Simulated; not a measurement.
A thermal frame of MgO (rock salt), cell Mg32O32, begun in the crystal structure [in the run: it stayed crystalline; under uneven stress (diagonal components 0.9 GPa apart)]. Level of theory: r2SCAN (plane waves, PAW).

```
Quantity                                           Value
-----------------  -------------------------------------
plane-wave cutoff                                 500 eV
k-points                                          Γ only
spin               not polarised; no spin-orbit coupling
```

A check of the k-sampling: on the last frame of the same run a denser mesh moved the r2SCAN forces by 0.008 eV/Å rms, the static pressure by 0.03 GPa and the free energy by -7 meV/atom.

```xyz
64
Lattice="8.6736 0.0000 0.0000 0.0000 8.6736 0.0000 0.0000 0.0000 8.6736" Properties=species:S:1:pos:R:3:forces:R:3 pbc="T T T"
O     1.8585    0.1664   -0.1059   0.881   0.752   0.995
O     2.1574    2.5222    2.2769  -1.655  -0.740  -0.646
O    -0.2366    0.1059    2.3872   1.248   0.295  -0.962
O    -0.1795    2.4273   -0.0618   0.724   0.655   0.035
Mg   -0.2340    0.0883    0.0453  -1.054   0.991   0.249
Mg    0.1326    2.1146    2.4133  -1.949   0.873  -0.591
Mg    2.0219    0.0475    2.2635  -0.108   2.090   0.325
Mg    1.9195    2.2696    0.0828  -0.448   0.140   0.757
O     2.1344    0.1511    4.4442  -5.795  -0.500  -1.030
O     1.9286    2.1627    6.2232   1.240   3.412   2.093
O    -0.5734    0.2585    6.7395   2.465   0.384  -1.721
O    -0.1031    2.1416    4.3893  -0.858   2.188   0.641
Mg   -0.3042    0.2407    4.4866   0.129  -0.802  -0.608
Mg   -0.3729    2.4299    6.5235   0.252  -0.980   0.172
Mg    1.7111    0.4070    6.3980  -0.158  -4.283   1.200
Mg    2.2727    2.5977    4.3806  -1.873   0.752  -1.553
O     1.9358    4.6816   -0.1646   0.918  -0.247   1.285
O     2.0688    6.8627    2.3529  -0.062  -2.245  -1.973
O    -0.2112    4.5344    2.2372  -0.928   1.028  -0.183
O    -0.2108    6.8510    0.1147   0.104  -3.038  -0.093
Mg   -0.1106    4.6273   -0.2050   0.141  -0.184   1.327
Mg   -0.2470    6.6845    2.3451   0.334   1.183  -0.818
Mg    1.6781    4.5493    2.3531   2.077  -0.104  -0.712
Mg    2.1586    6.8000   -0.0333  -1.917   0.160  -0.666
O     1.8997    4.5994    4.2413  -0.037   0.035   1.655
O     1.7782    6.8812    6.4904   2.040  -1.268   0.827
O    -0.2391    4.5005    6.3927  -0.290  -0.027   1.358
O     0.0407    6.8599    4.5113  -2.308  -1.012  -1.634
Mg   -0.3679    4.5808    4.3899   2.324  -0.354   0.017
Mg   -0.1426    6.7255    6.4747  -0.702   0.358   0.721
Mg    2.0344    4.6495    6.5827  -0.500   0.480  -2.374
Mg    2.1706    6.7350    4.2520  -0.777  -0.514   2.774
O     6.3094   -0.0035    0.2312  -1.012   1.123  -0.704
O     6.6014    2.2762    2.0614  -2.376   1.596   1.135
O     4.0666    0.2510    2.4033   0.527  -0.321  -0.971
O     3.9574    2.2997    0.1020   0.552   0.695   0.189
Mg    4.0539    0.1331   -0.1412   0.653   1.573   1.047
Mg    4.4747    2.5112    2.2132  -2.857  -1.192  -2.156
Mg    6.1886    0.3921    2.2269   0.783  -2.003   0.187
Mg    6.1669    2.5878    0.1807   1.516  -2.243  -1.253
O     6.3655    0.2223    4.3731  -0.581   0.475   0.408
O     5.9734    2.5323    6.8519   1.590  -2.408  -1.967
O     4.1740    0.0680    6.5700  -0.064   1.109  -0.483
O     4.3209    2.4501    4.0278  -1.212  -0.360   3.064
Mg    3.7450    0.5090    4.5911   7.954  -0.977  -0.759
Mg    3.8883    2.4859    6.7555   1.391  -3.955   1.039
Mg    6.2030   -0.0191    6.5438   0.330   1.872   0.517
Mg    6.1541    2.4252    4.3526   3.586  -2.433   0.428
O     5.9534    4.5063   -0.1123   1.086   1.940   4.564
O     6.2388    6.5586    2.1720   0.466   2.891   0.993
O     4.1692    4.6384    2.2451   0.833  -0.354  -0.338
O     4.2298    6.9007    0.0072  -1.619  -2.599   0.027
Mg    4.0689    4.5868    0.2820  -1.410  -0.229  -0.500
Mg    4.0940    6.8210    2.2948   1.280   0.056   0.792
Mg    6.3114    4.8025    2.2848   1.067  -3.398  -1.397
Mg    6.1590    6.6851    0.2395   1.822   0.982  -0.882
O     6.3947    4.4976    4.1669   2.718  -0.425   1.339
O     6.4451    6.6804    6.4310  -0.885  -1.203   1.259
O     4.0375    4.1507    6.3179   0.199   5.665  -0.408
O     4.4501    6.6795    4.5205  -2.012  -0.877  -0.848
Mg    4.6803    4.3472    4.2552  -6.779   2.871   1.166
Mg    4.4336    6.6710    6.5080  -1.629   0.522  -0.643
Mg    6.1128    4.3528    6.8469   0.696   1.727  -4.481
Mg    6.3767    6.8264    4.4805  -0.070   0.402  -1.233
```

**Question.** At which temperature was this frame sampled?
A) 4000 K
B) 1380 K
C) 2350 K
D) 810 K

**Answer.** C, 2350 K. The rms force component is 1.73 eV/Å.
